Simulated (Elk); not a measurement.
# Input and output of a self-consistent single point for GaAs (F-43m, 2 atoms in the cell) (Elk)

Method of the run: Elk with PBE, all-electron FP-LAPW, Elk's shipped species files, APW+lo basis with extra local orbitals.

The input file:

```
tasks
  0

xctype
  20

rgkmax
  8.0

gmaxvr
  16.0

nxlo
  2

lorbcnd
  .true.

rmtscf
  0.94

lmaxi
  3

stype
  0

swidth
  0.00734986

scale
  1.889726125

avec
    0.0000000000    2.9346040000    2.9346040000
    2.9346040000    0.0000000000    2.9346040000
    2.9346040000    2.9346040000    0.0000000000

sppath
  './'

atoms
  2   : nspecies
  'Ga.in'   : spfname
  1   : natoms; atposl, bfcmt below
  0.0000000000  0.0000000000  0.0000000000    0.0 0.0 0.0
  'As.in'   : spfname
  1   : natoms; atposl, bfcmt below
  0.2500000000  0.2500000000  0.2500000000    0.0 0.0 0.0

ngridk
  7 7 7
```

Output, abridged:

```
│ Elk code version 10.2.4 │

All units are atomic (Hartree, Bohr, etc.)

│ Ground-state run starting from atomic densities │

Lattice vectors :
   0.000000000       5.545597845       5.545597845
   5.545597845       0.000000000       5.545597845
   5.545597845       5.545597845       0.000000000

Unit cell volume      :    341.0948109
Brillouin zone volume :   0.7272177866

Muffin-tin inner radius fraction :   0.1000000000E-01

Nuclei treated as point charges

Species :    1 (Ga)
 parameters loaded from : Ga.in
 name : gallium
 nuclear charge    :   -31.00000000
 electronic charge :    31.00000000
 atomic mass :    127097.2538
 muffin-tin radius :    2.256000000
 number of radial points in muffin-tin :    497
 atomic positions (lattice), magnetic fields (Cartesian) :
   1 :   0.00000000  0.00000000  0.00000000    0.00000000  0.00000000  0.00000000

Species :    2 (As)
 parameters loaded from : As.in
 name : arsenic
 nuclear charge    :   -33.00000000
 electronic charge :    33.00000000
 atomic mass :    136573.7219
 muffin-tin radius :    2.256000000
 number of radial points in muffin-tin :    497
 atomic positions (lattice), magnetic fields (Cartesian) :
   1 :   0.25000000  0.25000000  0.25000000    0.00000000  0.00000000  0.00000000

Total number of atoms per unit cell :    2

Spin treatment :
 spin-unpolarised

Number of Bravais lattice symmetries :   48
Number of crystal symmetries         :   24
Crystal has no inversion symmetry
Complex Hermitian eigensolver will be used

k-point grid :      7     7     7
k-point offset :    0.000000000       0.000000000       0.000000000
k-point set is reduced with full crystal symmetry group
Total number of k-points :       30

Muffin-tin radius times maximum |G+k| :    8.000000000
 using average radius
Maximum |G+k| for APW functions       :    3.546099291
Maximum (1/2)|G+k|²                   :    6.287410090
Maximum |G| for potential and density :    16.00000000
 potential will be trimmed for |G| > 2 gkmax
Constant for pseudocharge density :    9
Radial integration step length :    4

G-vector grid sizes :     40    40    40
Number of G-vectors :    23505

Maximum angular momentum used for
 APW functions                      :    8
 outer part of muffin-tin           :    6
 inner part of muffin-tin           :    3

Total nuclear charge    :   -64.00000000
Total core charge       :    36.00000000
Total valence charge    :    28.00000000
Total excess charge     :    0.000000000
Total electronic charge :    64.00000000

Effective Wigner radius, rₛ :    1.083599618

Number of empty states         :    8
Total number of valence states :   22
Total number of core states    :   36

Conduction state local-orbitals added automatically
Total number of local-orbitals :  159

Exchange-correlation functional :     20     0     0
 Perdew-Burke-Ernzerhof, Phys. Rev. Lett. 77, 3865 (1996)
 gradient requirement :    1
 generalised gradient approximation (GGA)

Smearing type :    0
 Gaussian
Smearing width :   0.7349860000E-02
Effective electronic temperature (K) :    2320.902224

Mixing type :    3
 Broyden mixing, J. Phys. A: Math. Gen. 17, L317 (1984)

Kohn-Sham potential initialised from atomic data

│ Self-consistent loop started │
│ Loop number : 1 │
 total energy                :     -4209.83722124
│ Loop number : 2 │
 total energy                :     -4209.81843548
RMS change in Kohn-Sham potential (target) :   0.1511359252     (  0.1000000000E-05)
Absolute change in total energy (target)   :   0.1878576571E-01 (  0.1000000000E-03)
│ Loop number : 3 │
 total energy                :     -4209.62959552
RMS change in Kohn-Sham potential (target) :   0.1455473106     (  0.1000000000E-05)
Absolute change in total energy (target)   :   0.1935363962     (  0.1000000000E-03)
│ Loop number : 4 │
 total energy                :     -4207.29016208
RMS change in Kohn-Sham potential (target) :   0.6423039604E-01 (  0.1000000000E-05)
Absolute change in total energy (target)   :    2.387817546     (  0.1000000000E-03)
│ Loop number : 5 │
 total energy                :     -4205.99507115
RMS change in Kohn-Sham potential (target) :   0.1976415392E-01 (  0.1000000000E-05)
Absolute change in total energy (target)   :    1.892045312     (  0.1000000000E-03)
│ Loop number : 6 │
 total energy                :     -4205.55777952
RMS change in Kohn-Sham potential (target) :   0.4755159447E-02 (  0.1000000000E-05)
Absolute change in total energy (target)   :   0.9103029559     (  0.1000000000E-03)
│ Loop number : 7 │
 total energy                :     -4205.41568607
RMS change in Kohn-Sham potential (target) :   0.2596026774E-03 (  0.1000000000E-05)
Absolute change in total energy (target)   :   0.3696691913     (  0.1000000000E-03)
│ Loop number : 8 │
 total energy                :     -4205.40803054
RMS change in Kohn-Sham potential (target) :   0.1281098607E-03 (  0.1000000000E-05)
Absolute change in total energy (target)   :   0.1000728263     (  0.1000000000E-03)
│ Loop number : 9 │
 total energy                :     -4205.40100318
RMS change in Kohn-Sham potential (target) :   0.4283080284E-04 (  0.1000000000E-05)
Absolute change in total energy (target)   :   0.3204557223E-01 (  0.1000000000E-03)
│ Loop number : 10 │
 total energy                :     -4205.39814651
RMS change in Kohn-Sham potential (target) :   0.1501796883E-04 (  0.1000000000E-05)
Absolute change in total energy (target)   :   0.1086805878E-01 (  0.1000000000E-03)
│ Loop number : 11 │
 total energy                :     -4205.39761278
RMS change in Kohn-Sham potential (target) :   0.5019303886E-05 (  0.1000000000E-05)
Absolute change in total energy (target)   :   0.3250747497E-02 (  0.1000000000E-03)
│ Loop number : 12 │
 total energy                :     -4205.39757977
RMS change in Kohn-Sham potential (target) :   0.1065715910E-05 (  0.1000000000E-05)
Absolute change in total energy (target)   :   0.8456919040E-03 (  0.1000000000E-03)
│ Loop number : 13 │
 total energy                :     -4205.39755888
RMS change in Kohn-Sham potential (target) :   0.2178132841E-06 (  0.1000000000E-05)
Absolute change in total energy (target)   :   0.2323129074E-03 (  0.1000000000E-03)
│ Loop number : 14 │
 total energy                :     -4205.39755628
RMS change in Kohn-Sham potential (target) :   0.1221928486E-06 (  0.1000000000E-05)
Absolute change in total energy (target)   :   0.6067715185E-04 (  0.1000000000E-03)
Convergence targets achieved

│ Loop number : 15 │

Energies :
 Fermi                       :     0.146121078322
 sum of eigenvalues          :     -2424.48544265
 electron kinetic            :      4294.22240842
 core electron kinetic       :      3978.19811260
 Coulomb                     :     -8339.94288734
 Coulomb potential           :     -6511.14947970
 nuclear-nuclear             :     -428.192224926
 electron-nuclear            :     -9312.35184513
 Hartree                     :      1400.60118272
 Madelung                    :     -5084.36814749
 xc potential                :     -207.558371374
 exchange                    :     -156.602921972
 correlation                 :     -3.07415122350
 total energy                :     -4205.39755211

Density of states at Fermi energy :    1.658517859
 (states/Hartree/unit cell)

Estimated indirect band gap :   0.2708265659E-01
 from k-point      1 to k-point      4
Estimated direct band gap   :   0.5103814483E-01
 at k-point      7

Charges :
 core                        :    36.00000000
 valence                     :    28.00000000
 interstitial                :    3.606454297
 muffin-tins (core leakage)
  species :    1 (Ga)
   atom    1                 :    29.31492037     (  0.1604586937E-02)
  species :    2 (As)
   atom    1                 :    31.07862533     (  0.3416240229E-03)
 total in muffin-tins        :    60.39354570
 total calculated charge     :    63.98506955
 total charge                :    64.00000000
 error                       :   0.1493044952E-01

│ Self-consistent loop stopped │
```

The run converged in 15 iterations. The count includes the last loop, which Elk runs after its targets are met.

The starting cell comes from a database of computed structures (which also holds hypothetical and non-ambient phases and stackings), without a prior relaxation at this level. Its lattice was rescaled by a random factor within 2.5 % of one. Values depend on the basis (sphere radii, cutoffs, local orbitals), which need not be converged. The run gives no clean gap (levels at the Fermi energy touch, overlap or are partly filled at this smearing), which alone does not show that the compound is a metal. The log's line on a gap gives a spacing of levels on this mesh, which the program prints for metals too.
